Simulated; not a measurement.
AlP (F-43m) under hydrostatic pressure: band gap by r2SCAN with spin-orbit coupling, rigid bands (plane waves, PAW). The unloaded cell, whose axes the loads refer to:

Space group F-43m (No. 216); a = b = c = 5.4784 Å, α = β = γ = 90.00°

```csv
atom,site,symmetry,x,y,z
Al,4a,-43m,0.0000,0.0000,0.0000
P,4c,-43m,0.2500,0.2500,0.2500
```
(The calculation used a cell of 2 atoms; values per cell refer to that cell.)

```csv
hydrostatic pressure (GPa),volume per atom (Å³),band gap (eV)
-2,21.03,?
0,20.55,1.908
2,20.12,1.869
5,19.55,1.812
10,18.75,1.723
```

**Question.** Fit a straight line to band gap against the load over the rows given, and predict the row at -2 GPa.

**Answer.** The means are x̄ = 4.250 GPa and ȳ = 1.8280; Σ(x − x̄)(y − ȳ) = -1.048 and Σ(x − x̄)² = 56.75, so the slope is -18.5 meV per GPa, and the rows given lie within 2.1 meV of the line. At -2 GPa the line gives 1.943 eV; the calculation gives 1.947 eV, 0.18 % from it.

**Question.** With all rows, what volume deformation potential dE_g/d ln V follows?

**Answer.** A line through E_g against ln V has the slope 2.0 eV, so the gap narrows under compression.

 Stresses and pressures are the targets of the relaxation. The structure type is held at every load. Geometry: cell and atoms relaxed with r2SCAN.
